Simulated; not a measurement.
## By hand: formation energy of the neutral 2 F_O in SnO2 (rutile, P4₂/mnm)

Subject: the formation energy of the neutral 2 F_O in SnO2 (rutile, P4₂/mnm). Reaction: 16 SnO2 (rutile) + F2 (gas) → cell A + O2 (gas).

A: a supercell of 48 sites of SnO2 (rutile, P4₂/mnm) with two times F on an O site (3 Sn at 2.14–2.19 Å); the two centres are 7.6 Å apart, and each is 6.5 Å from its own periodic image; partly filled levels with PBE (F on an O site is a shallow donor, whose electron goes into the conduction band); spin state with PBE: run without spin.

Method: PAW, neutral cells at 0 K with nuclei at rest, on structures from PBE. The program runs with its default PAW set. Other levels take these structures. The lattices are those relaxed with PBE, so at other levels the solids can be strained, which adds to the spread. Larger cells are relaxed from a start prepared with the learned potential CHGNet, on a coarser mesh till forces fall under 0.03 eV/Å, which some starts already meet. A dispersion term (D3(BJ), or D4 for r2SCAN) was computed beside these levels and is taken off wherever the name lacks it. Spin-orbit coupling is left out. Mesh and cell size may move defect energies by 0.1 eV or more. Here the two donor electrons fill the conduction band well above its edge, since the cell is small: the values belong to very heavy doping, and band filling puts them above those of dilute F, possibly by far more than 0.1 eV. The value holds for the reservoirs listed; other chemical potentials shift it.

Total energies of the cells in eV, at zero smearing width. They compare only within one column; the weights balance every element.

```csv
cell,atoms,weight,PBE,RPBE
A: SnO2:2 F_O,48,+1,-115024.93208,-115217.21007
SnO2 (rutile),48,−1,-114543.75418,-114735.69844
O2 (gas),2,+1,-1129.93688,-1133.88935
F2 (gas),2,−1,-1611.18697,-1615.58667
```

PBE: (-115024.93208) − (-114543.75418) + (-1129.93688) − (-1611.18697) = 0.072 eV.

RPBE: (-115217.21007) − (-114735.69844) + (-1133.88935) − (-1615.58667) = 0.186 eV.

What follows from the PBE value: The value above is the O-rich limit, with O2 (gas) as reservoir. The host forms with -1.63 eV/atom at this level, so before it gives way to its other element Δμ(O) can go down to -1.63 × 3/2 = -2.44 eV (other compounds may narrow the range). The defect releases 2 O, so the O-poor limit is 0.07 + 2 × (-2.44) = -4.81 eV with F still held at F2 (gas). Tin fluorides would form under such conditions, so this is a formal bound and not a formation energy that can be reached in equilibrium.
